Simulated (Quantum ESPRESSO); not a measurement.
# Converging shifted k-point meshes: SnO₂ (Cmm2, 6 atoms in the cell)

```
SnO2
1.0
    4.72578     0.00000     0.00000
    0.00000     4.72578     0.00000
    0.00000     0.00000     3.18043
Sn O
2 4
Direct
  0.00000   0.00000   0.01572
  0.50000   0.50000   0.50000
  0.30700   0.30700   0.00000
  0.80700   0.19300   0.50000
  0.19300   0.80700   0.50000
  0.69300   0.69300   0.00000
```

Level of theory: PBE, GBRV 1.5 ultrasoft (PBE) pseudopotentials (plane waves; Quantum ESPRESSO).

Base settings: ecutwfc = 40 Ry; ecutrho = 200 Ry; occupations = smearing; smearing = fd; degauss = 0.000734986 Ry; potentials = {Sn: sn_pbe_v1.4.uspp.F.UPF, O: o_pbe_v1.2.uspp.F.UPF}; K_POINTS = automatic 3 3 4 0 0 0; conv_thr = 1e-09 Ry.

Only quantities that move along the ladder and can be compared are tabulated.

The count of work is k-points × plane waves × bands × iterations; it is no time. Core times come from one kind of shared machine, to one figure; runs under 30 s give none.

The starting cell has typed, rounded lattice constants, without a prior relaxation at this level. Its lattice was rescaled by up to half a per cent. One atom was moved a little off its site on purpose. In the base run, with a pressure of about 13 GPa the cell is away from its equilibrium volume at this level. In the base run, forces exceed 1 eV/Å.

| K_POINTS | free energy less the last step's (meV/atom) | pressure (GPa) | largest difference of a force vector from the last step's (eV/Å) | count of work / last | core time / last (rough) |
|---|---|---|---|---|---|
| automatic 1 1 2 1 1 1 | -13.91 | 15.04 | 0.388 | 0.0014 | – |
| automatic 2 2 2 1 1 1 | -68.60 | 12.64 | 0.206 | 0.0026 | – |
| automatic 2 2 3 1 1 1 | -10.08 | 13.32 | 0.004 | 0.0051 | – |
| automatic 3 3 4 1 1 1 | -1.69 | 13.36 | 0.004 | 0.011 | – |
| automatic 3 3 5 1 1 1 | -0.67 | 13.37 | 0.001 | 0.017 | – |
| automatic 4 4 6 1 1 1 | -0.13 | 13.35 | 0.000 | 0.023 | – |
| automatic 6 6 8 1 1 1 | -0.01 | 13.38 | 0.000 | 0.068 | 0.05 |
| automatic 7 7 10 1 1 1 | 0.00 | 13.37 | 0.000 | 0.11 | 0.1 |
| automatic 8 8 12 1 1 1 | 0.00 | 13.38 | 0.000 | 0.17 | 0.2 |
| automatic 10 10 15 1 1 1 | 0.00 | 13.38 | 0.000 | 0.34 | 0.4 |
| automatic 15 15 22 1 1 1 | 0.00 | 13.39 | 0.000 | 1.0 | 1 |

Coarsest K_POINTS that holds the free energy within 2 meV/atom of the last step, with all finer ones: automatic 3 3 4 1 1 1, at 0.011 of the last step's count of work; the step before is off by 10 meV/atom.

Coarsest K_POINTS that holds the pressure within 1 GPa of the last step, with all finer ones: automatic 2 2 2 1 1 1, at 0.0026 of the last step's count of work; the step before is off by 1.7 GPa.

Coarsest K_POINTS that holds the forces within 0.005 eV/Å of the last step, with all finer ones: automatic 2 2 3 1 1 1, at 0.0051 of the last step's count of work; the step before is off by 0.21 eV/Å.
